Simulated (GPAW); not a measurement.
A self-consistent single point of Li (P6_3/mmc, 4 atoms in the cell) with GPAW.

Level of theory: PBE, GPAW PAW datasets PBE (gpaw-data 1.0.1) (plane waves; GPAW).

The change in words: lattice scaled by 0.98. Reference geometry:
```
Li
1.0
    3.08597     0.00000     0.00000
   -1.54299     2.67253     0.00000
    0.00000     0.00000    10.38989
Li
4
Direct
  0.00000   0.00000   0.00000
  0.00000   0.00000   0.50000
  0.33333   0.66667   0.25000
  0.66667   0.33333   0.75000
```

Reference input (self-consistent single point, DFT PBE, plane waves, GPAW PAW datasets PBE (gpaw-data 1.0.1)): mode = pw; ecut = 550 eV; xc = PBE; kpts = 16 16 5; mesh shift (steps) = 0 0 0; occupations.name = fermi-dirac; occupations.width = 0.1 eV; nbands = -10; convergence.density = 1e-05 e/electron; convergence.energy = 1e-05 eV/electron; symmetry.symmorphic = false; symmetry.tolerance = 0.0005. This run's input differs from it in these lines:

```diff
@@ -5,9 +5,9 @@
 atoms = Atoms(['Li', 'Li', 'Li', 'Li'],
-              cell=[[3.085975, 0.000000, 0.000000],
-                    [-1.542987, 2.672533, 0.000000],
-                    [0.000000, 0.000000, 10.389886]],
+              cell=[[3.024255, 0.000000, 0.000000],
+                    [-1.512127, 2.619082, 0.000000],
+                    [0.000000, 0.000000, 10.182088]],
               positions=[[0.000000, 0.000000, 0.000000],
-                         [0.000000, 0.000000, 5.194943],
-                         [-0.000001, 1.781690, 2.597472],
-                         [1.542989, 0.890843, 7.792415]],
+                         [0.000000, 0.000000, 5.091044],
+                         [-0.000001, 1.746056, 2.545522],
+                         [1.512129, 0.873026, 7.636566]],
               pbc=True)
```

Log, with long lists cut:

```
     iter     time        total  log10-change:
                         energy   eigst   dens
iter:   1 --:--:--    -7.661742
iter:   2 --:--:--    -7.660110   -1.74  -1.25
iter:   3 --:--:--    -8.007989   -2.00  -1.25
iter:   4 --:--:--    -7.610365   -1.61  -0.80
iter:   5 --:--:--    -7.609721   -3.48  -2.73
iter:   6 --:--:--    -7.609766   -4.68  -2.14
iter:   7 --:--:--    -7.609791   -5.41  -2.42
iter:   8 --:--:--    -7.609789c  -6.94  -2.98
iter:   9 --:--:--    -7.609789c  -8.71c -3.63
iter:  10 --:--:--    -7.609789c  -9.21c -4.55
iter:  11 --:--:--    -7.609789c -10.30c -5.17c
Converged after 11 iterations.

Dipole moment: (-0.000000, -0.000000, -0.000000) |e|*Ang

Energy contributions relative to reference atoms: (reference = -811.151281)

Kinetic:         +7.778835
Potential:       -6.580066
External:        +0.000000
XC:              -8.746550
Entropy (-ST):   -0.061004
Local:           -0.031505
SIC:             +0.000000
--------------------------
Free energy:     -7.640291
Extrapolated:    -7.609789

Showing only first 2 kpts
 Kpt  Band  Eigenvalues  Occupancy
  0     0     -3.22227    2.00000
  0     1     -2.14871    2.00000
  0     2     -2.14827    2.00000
  0     3      0.17863    1.67238

  1     0     -3.17915    2.00000
  1     1     -2.53331    2.00000
  1     2     -1.68434    2.00000
  1     3     -0.06273    1.96554

Fermi level: 0.34165

No gap
No difference between direct/indirect transitions
Energy (eV): -7.609789

Forces in eV/Ang:
  0 Li    0.00000   -0.00000    0.00000
  1 Li    0.00000   -0.00000    0.00000
  2 Li    0.00000    0.00000    0.00000
  3 Li   -0.00000    0.00000   -0.00000

Stress tensor:
    -0.002057     0.000000     0.000000
     0.000000    -0.002057     0.000000
     0.000000     0.000000     0.002444
Stress (GPa, Voigt): [-0.3296 -0.3296  0.3916  0.      0.      0.    ]
```

The run converged in 11 iterations. GPAW prints stress with tension positive. Against the reference run the free energy goes down by 2.5 meV/atom and the pressure goes from -0.69 to 0.09 GPa.

The starting cell comes from a database of computed structures (which also holds hypothetical and non-ambient phases and stackings), without a prior relaxation at this level. Its lattice was rescaled by a random factor within 2.5 % of one. For this run, on top of that: lattice scaled by 0.98.
